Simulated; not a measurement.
A run: GaN with a change (uniaxial strain ε_xx = +1.80 %); PBE (PAW; 420 eV plane waves; without spin-orbit coupling).

Input:

Input:
```yaml
crystal:
  lattice:
    - [3.2762990301, 0, 0]
    - [-1.638149515, 2.7871887922, 0]
    - [0, 0, 5.2431974389]
  atoms:
    - { symbol: Ga, position: [0.3333333333, 0.6666666667, 0.0001355771] }
    - { symbol: Ga, position: [0.6666666667, 0.3333333333, 0.5001355771] }
    - { symbol: N, position: [0.3333333333, 0.6666666667, 0.3768644229] }
    - { symbol: N, position: [0.6666666667, 0.3333333333, 0.8768644229] }
basis: { ecutwfc: 420, ecutrho_ratio: 4, xc_grid: 2, fft_grid_basis: typed }
kpoints: { mp_grid: { grid: [12, 12, 6] } }
hamiltonian:
  xc: pbe
  dispersion: none
  pseudopotentials: { kind: paw }
scf: { occupations: { method: fermi_dirac, width: 0.05 }, convergence: { dr2_threshold: 0.0000000004 } }
relax: { f_tol: 0.005, max_steps: 50 }
output: { forces: true, stress: true }
checkpoint: { write: state.ck, write_every: 1000 }
```

Output (explanatory and most iteration lines left out):

```
Relaxation: its limit of steps is 50 (relax.max_steps)
Pseudopotential: Ga, paw, valence charge 13
Pseudopotential: N, paw, valence charge 5
Crystal: 4 atoms, lattice volume = 47.879 Å³
Basis set: ecut = 420 eV, 949 PW (Γ), exchange–correlation on 48×48×72 points (8 copies of the dense FFT grid, shifted against one another)
Bands: 22, of which v1, the nominal top of the filled ones, is band 18 counted from 1 (17 counted from 0)
Symmetry: 4 space group operations
Space group: Cmc21 (ITA 36), of the structure as read, at distance tolerance 3.6e-5 Å
k-points: 172 of 864 (time reversal used)
Functional: x = pbe(κ = 0.804, μ = 0.2195149727645171), c = pbe(β = 0.06672455060314922)
SCF iter   1: F=—  HF=-8335.819905 eV  |F-HF|=—  |Δ(HF+E_count)|=         —  Δρ=9.21e-4  dr2=2.78e-4  ethr=1.77e-3  ⟨swp⟩=5.2  Hψ=15052  notcnv=0
SCF iter   2: F=—  HF=-8335.820409 eV  |F-HF|=—  |Δ(HF+E_count)|=   5.04e-4  Δρ=4.10e-4  dr2=3.24e-5  ethr=7.71e-7  ⟨swp⟩=2.1  Hψ=8271  notcnv=0
SCF 1 converged in 8 iterations: F = -8335.820557 eV  dr2 = 2.36e-11
relax step   1: F+E_penalty+E_count = -8335.82055687 eV  Δ(F+E_penalty+E_count) = +0.000e0 eV  max|allowed force component| = 1.358e-1 eV/Å  Δτ_max = 0.0000 Å  (8 SCF iters, accepted)
Crystal: 4 atoms, lattice volume = 47.879 Å³
SCF iter   1: F=—  HF=-8335.821704 eV  |F-HF|=—  |Δ(HF+E_count)|=         —  Δρ=5.70e-4  dr2=1.05e-4  ethr=2.79e-7  ⟨swp⟩=1.6  Hψ=11981  notcnv=0
SCF iter   2: F=—  HF=-8335.821685 eV  |F-HF|=—  |Δ(HF+E_count)|=   1.84e-5  Δρ=3.27e-4  dr2=3.77e-5  ethr=2.79e-7  ⟨swp⟩=1.0  Hψ=3784  notcnv=0
SCF 2 converged in 6 iterations: F = -8335.821678 eV  dr2 = 1.23e-10
relax step   2: F+E_penalty+E_count = -8335.82167801 eV  Δ(F+E_penalty+E_count) = -1.121e-3 eV  max|allowed force component| = 8.533e-2 eV/Å  Δτ_max = 0.0051 Å  (6 SCF iters, accepted)
Crystal: 4 atoms, lattice volume = 47.879 Å³
SCF iter   1: F=—  HF=-8335.822633 eV  |F-HF|=—  |Δ(HF+E_count)|=         —  Δρ=1.01e-3  dr2=2.38e-4  ethr=4.67e-6  ⟨swp⟩=2.1  Hψ=10347  notcnv=0
SCF iter   2: F=—  HF=-8335.822579 eV  |F-HF|=—  |Δ(HF+E_count)|=   5.43e-5  Δρ=5.02e-4  dr2=6.41e-5  ethr=6.62e-7  ⟨swp⟩=2.0  Hψ=6786  notcnv=0
SCF 3 converged in 7 iterations: F = -8335.822573 eV  dr2 = 2.11e-10
relax step   3: F+E_penalty+E_count = -8335.82257258 eV  Δ(F+E_penalty+E_count) = -8.946e-4 eV  max|allowed force component| = 5.660e-3 eV/Å  Δτ_max = 0.0049 Å  (7 SCF iters, accepted)
Crystal: 4 atoms, lattice volume = 47.879 Å³
SCF iter   1: F=—  HF=-8335.822574 eV  |F-HF|=—  |Δ(HF+E_count)|=         —  Δρ=1.59e-4  dr2=3.37e-6  ethr=1.24e-7  ⟨swp⟩=2.0  Hψ=9633  notcnv=0
SCF iter   2: F=—  HF=-8335.822577 eV  |F-HF|=—  |Δ(HF+E_count)|=   2.31e-6  Δρ=7.93e-5  dr2=8.59e-7  ethr=9.35e-9  ⟨swp⟩=2.0  Hψ=6726  notcnv=0
SCF 4 converged in 5 iterations: F = -8335.822577 eV  dr2 = 1.82e-10
relax step   4: F+E_penalty+E_count = -8335.82257659 eV  Δ(F+E_penalty+E_count) = -4.010e-6 eV  max|allowed force component| = 1.540e-4 eV/Å  Δτ_max = 0.0008 Å  (5 SCF iters, accepted)
SCF converged after 5 iterations
Free energy (F): -8335.822577 eV
Internal energy: -8335.822577 eV  (E = F + TS)
E sigma→0 (E₀):  -8335.822577 eV
Fermi energy:    9.855041 eV
--- Forces (eV/Å), atoms counted from 1 ---
  atom   1  Ga     0.00000000     0.00015402    -0.00003129
  atom   2  Ga    -0.00000000    -0.00015402    -0.00003129
  atom   3  N     -0.00000000    -0.00007644     0.00003029
  atom   4  N      0.00000000     0.00007644     0.00003029
--- Stress (GPa, compression-positive) ---
       -5.574953       0.000000       0.000000
        0.000000      -1.925693       0.000000
        0.000000       0.000000      -1.370028
  P = ⅓ Tr σ = -2.9569 GPa (-29.569 kbar)
--- Relaxed structure (4 steps of the walk, 4 accepted, 0 SCFs on fresh bases) ---
  atoms:
    - { symbol: Ga, position: [0.3329561236620381, 0.6659122473240762, -0.0005364645061527752] }
    - { symbol: Ga, position: [0.6670438763379618, 0.33408775267592367, 0.49946353549384703] }
    - { symbol: N, position: [0.33162929050293544, 0.6632585810058709, 0.37753646450615275] }
    - { symbol: N, position: [0.6683707094970646, 0.336741418994129, 0.8775364645061526] }
```

Stability against distortions was not tested. The cell was made from GaN in the wurtzite structure (space group P6_3mc, No. 186) by this change: uniaxial strain ε_xx = +1.80 %.
